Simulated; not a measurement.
**A computed series for SiO2: response to strain and stress**

Start from SiO₂ (space group P4_2/nmc, No. 137; a = 2.836 Å, c = 9.691 Å). Axes: x, y, z lie along a, b, c of the conventional cell.

Atoms relax in every strained cell; under biaxial strain the out-of-plane vector relaxes, under stress the whole cell.

Levels (PAW): PBE (420 eV, no spin-orbit coupling); PBEsol (420 eV, scalar-relativistic without spin-orbit coupling).

The base cell above is that of PBE; each level relaxes its own structures. The crystal is a stack of SiO₂ sheets (each Si bonded to four O, each O to two Si) with no bonds between sheets. Neither level includes a dispersion correction, so the sheet spacing is poorly determined: c is 9.691 Å in PBE and 8.603 Å in PBEsol. Strain along z mainly changes this spacing.

```csv
case,"band gap, PBE","band gap, PBEsol"
"biaxial strain +2.88 %, plane normal [001]",4.46 eV,4.49 eV
isotropic strain +3.03 %,4.48 eV,4.47 eV
isotropic strain +5.84 %,3.94 eV,?
uniaxial strain ε_zz = +1.57 %,5.05 eV,?
```

Problem. Complete the table.

Solution. 
- isotropic strain +5.84 %, band gap, PBEsol: 3.93 eV
- uniaxial strain ε_zz = +1.57 %, band gap, PBEsol: 5.04 eV

The two levels differ by at most 0.03 eV. Near ties aside, they put the cases in the same order.

Each relaxation kept the symmetry of its starting cell; stability was not tested. The base is a generated model structure; SiO2 need not exist in this form.
